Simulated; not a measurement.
Starting structure for a constructed model of the (111) surface of fcc Pt, a layer of Al in place of the second plane (bottom of the slab: a bare face, its two planes held).

```
CELL_PARAMETERS angstrom
      2.80721     0.00000     0.00000
     -1.40361     2.43112     0.00000
      0.00000     0.00000    27.50000
ATOMIC_POSITIONS crystal
  Pt 0.33333 0.66667 0.29490
  Pt 0.66667 0.33333 0.37825
  Pt 0.00000 0.00000 0.46160
  Pt 0.33333 0.66667 0.54495
  Al 0.66667 0.33333 0.62502
  Pt 0.00000 0.00000 0.70510
```

Method: PBE (plane waves to 420 eV, PAW).

Model: 6-atom slab, 11.3 Å thick at the start, 15x15x1 mesh, Fermi-Dirac 0.1 eV, dipole correction, 2 atoms held, the rest relaxed; symmetry of the start imposed; no spin, no spin-orbit, no U. Held atoms (counted from 1): 1, 2.

**Question.** Which atoms move most when this structure relaxes, how far, and what energy is gained?

**Answer.** the energy falls by 0.48 eV. In PBE it is, or lies within 0.01 eV a 1x1 cell of, the lowest of the 2 structures of its composition computed so far; larger cells were not tried. Moves over a fifth of the largest (Å, atoms counted from 1):

| atom | Δx | Δy | Δz |
|---|---|---|---|
| Pt6 | 0.00 | 0.00 | -0.39 |
| Pt4 | 0.00 | 0.00 | 0.13 |
| Al5 | 0.00 | 0.00 | -0.13 |

Path of the relaxation:

```json
[
 {"step": "1", "E − E_final (eV)": "0.482", "largest force component (eV/Å)": "1.818"},
 {"step": "2", "E − E_final (eV)": "0.057", "largest force component (eV/Å)": "0.515"},
 {"step": "3", "E − E_final (eV)": "0.009", "largest force component (eV/Å)": "0.260"},
 {"step": "4", "E − E_final (eV)": "0.000", "largest force component (eV/Å)": "0.015"},
 {"step": "5", "E − E_final (eV)": "0.000", "largest force component (eV/Å)": "0.015"}
]
```
